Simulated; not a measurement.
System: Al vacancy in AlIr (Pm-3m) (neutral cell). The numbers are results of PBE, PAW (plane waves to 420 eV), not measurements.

Cell of 54 host sites held at the relaxed PBE lattice; a 2×2×2 k-point mesh shifted by half a step; Fermi-Dirac width 0.10 eV, spin-restricted; finite-size errors left in. No zero-point or tunnelling terms. Spin-orbit coupling is left out. Forms of the defect that were not tried may lie lower.

Barriers: single points on a 3×3×3 k-point mesh shifted by half a step at the bands' geometries (they differ from the bands' own by up to 0.39 eV, and are uncertain by about as much).

The step: Ir moves across to the other sublattice, leaving an antisite beside a new vacancy; the atom moves 2.23 Å along (-0.43, -0.43, 0.43) of the unit cell; from a vacant Al site with 8 nearest neighbours to a vacant Ir site with 8 nearest neighbours, Ir on the Al site 2.61 Å away; the moving atom starts with neighbours 4 Al at 2.58, 3 Al at 2.60; 6 Ir at 3.02 Å and ends with 3 Al at 2.66, 3 Al at 3.26; 3 Ir at 2.61, 3 Ir at 2.77, Ir at 2.94 Å.

Task: What is the computed migration barrier of this step (PBE, PAW)?

Result: 3.14 eV forward and 0.81 eV backward. At the saddle the moving atom has neighbours 3 Al at 2.53, 2 Al at 3.08, Al at 3.09; 3 Ir at 2.63, 3 Ir at 3.27 Å. The saddle point's order was not checked, and it lies on a symmetry element of the cell, where a band can be held.
